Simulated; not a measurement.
A bare Na wire along [110], 9 atoms a period, stretched and compressed along its axis from its relaxed period of 3.910 Å, atoms relaxed at each length.

These are PBE (plane waves to 420 eV, PAW) values and carry that method's errors. Mesh 1×1×12. No spin polarisation. One-dimensional cell, images about 11 Å apart. An idealised model, cut from the bulk lattice. Symmetry and one short period hold its shape; lower forms weren't sought. Buckling under compression is shut out by symmetry and the short period. Energies are free energies at a Fermi–Dirac width of 0.05 eV, from the unstrained cell.

| strain (%) | energy (meV a period) | axial force (nN) |
|---|---|---|
| -3.0 | +18 | -0.51 |
| -1.5 | +4 | -0.24 |
| 0.0 | 0 | 0.00 |
| +1.5 | +4 | +0.22 |
| +3.0 | +16 | +0.43 |
| +6.0 | +56 | +0.70 |

The slope of the force at zero strain is 16 nN.
